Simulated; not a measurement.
# ZrO₂ (Pca2₁, No. 29)

Level of theory: r²SCAN+rVV10 (PAW).

Settings: plane-wave cutoff 560 eV, 6×8×8 k mesh (along the axes of the cell as run), Fermi–Dirac smearing 0.01 eV, scalar-relativistic PAW data made under PBE.

Cell (relaxed at this level):

```cif
data_O8Zr4
_chemical_formula_sum 'Zr4 O8'
_space_group_name_H-M_alt 'P 1'
_space_group_IT_number 1
_cell_length_a 5.27199
_cell_length_b 5.06059
_cell_length_c 5.08325
_cell_angle_alpha 90.000
_cell_angle_beta 90.000
_cell_angle_gamma 90.000
loop_
_space_group_symop_operation_xyz
  'x, y, z'
loop_
_atom_site_label
_atom_site_type_symbol
_atom_site_fract_x
_atom_site_fract_y
_atom_site_fract_z
_atom_site_occupancy
Zr1 Zr 0.96925 0.73299 0.75257 1
Zr2 Zr 0.03075 0.26701 0.25257 1
Zr3 Zr 0.46925 0.26701 0.75257 1
Zr4 Zr 0.53075 0.73299 0.25257 1
O1 O 0.63232 0.92972 0.89025 1
O2 O 0.36768 0.07028 0.39025 1
O3 O 0.13232 0.07028 0.89025 1
O4 O 0.86768 0.92972 0.39025 1
O5 O 0.76826 0.46189 0.00118 1
O6 O 0.23174 0.53811 0.50118 1
O7 O 0.26826 0.53811 0.00118 1
O8 O 0.73174 0.46189 0.50118 1
```

```
Property                        Value
--------  ---------------------------
band gap  4.40 eV (on the SCF k mesh)
Γ–Γ gap                       4.94 eV
```

Spin–orbit coupling is not included.

Computed values are for the static lattice.

The program is a first-principles code.
